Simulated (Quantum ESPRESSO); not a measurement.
**Convergence test for SiRu (P2_13, 8 atoms in the cell)**

```
SiRu
1.0
    4.70860     0.00000     0.00000
    0.00000     4.70860     0.00000
    0.00000     0.00000     4.70860
Si Ru
4 4
Direct
  0.16242   0.33758   0.66242
  0.33758   0.66242   0.16242
  0.66242   0.16242   0.33758
  0.83758   0.83758   0.83758
  0.87059   0.62941   0.37059
  0.62941   0.37059   0.87059
  0.37059   0.87059   0.62941
  0.12941   0.12941   0.12941
```

Level of theory: PBE, GBRV 1.5 ultrasoft (PBE) pseudopotentials (plane waves; Quantum ESPRESSO).

The starting cell comes from a database of computed structures (which also holds hypothetical and non-ambient phases and stackings), without a prior relaxation at this level. Spin polarisation is off. In the base run, with a pressure of about 4 GPa the cell is away from its equilibrium volume at this level.

Held fixed: ecutwfc = 40 Ry; ecutrho = 320 Ry; occupations = smearing; smearing = gaussian; degauss = 0.00147 Ry; potentials = {Si: si_pbe_v1.uspp.F.UPF, Ru: ru_pbe_v1.2.uspp.F.UPF}; conv_thr = 1e-09 Ry; mixing_beta = 0.7.

ΔF is the free energy per atom less that of the last row (automatic 14 14 14 0 0 0).

```csv
K_POINTS,ΔF (meV/atom),pressure (GPa),largest force (eV/Å),gap on the mesh (eV),k-points,plane waves
automatic 1 1 1 0 0 0,504.9,10.42,0.712,–,1,2969
automatic 2 2 2 0 0 0,23.1,4.61,0.085,0.446,4,3016
automatic 3 3 3 0 0 0,-6.2,3.93,0.131,0.447,4,3018
automatic 4 4 4 0 0 0,-0.64,4.00,0.100,0.240,11,3031
automatic 5 5 5 0 0 0,-0.06,3.99,0.093,0.266,11,3034
automatic 6 6 6 0 0 0,0.03,4.00,0.093,0.271,24,3028
automatic 7 7 7 0 0 0,0.00,4.00,0.093,0.274,24,3031
automatic 8 8 8 0 0 0,0.00,4.00,0.093,0.240,45,3032
automatic 9 9 9 0 0 0,0.00,4.00,0.093,0.230,45,3037
automatic 11 11 11 0 0 0,0.00,4.00,0.093,0.244,76,3049
automatic 14 14 14 0 0 0,0.00,4.00,0.093,0.231,176,3040
```

Energy within 10 meV/atom of the last row: from K_POINTS = automatic 3 3 3 0 0 0 on; the one before it is off by 23 meV/atom.

Pressure within 0.1 GPa of the last row: from K_POINTS = automatic 3 3 3 0 0 0 on; the one before it is off by 0.61 GPa. The value it settles on is 4.00 GPa at this level of theory and with the other settings as held.

Gaps are taken between levels on the mesh.
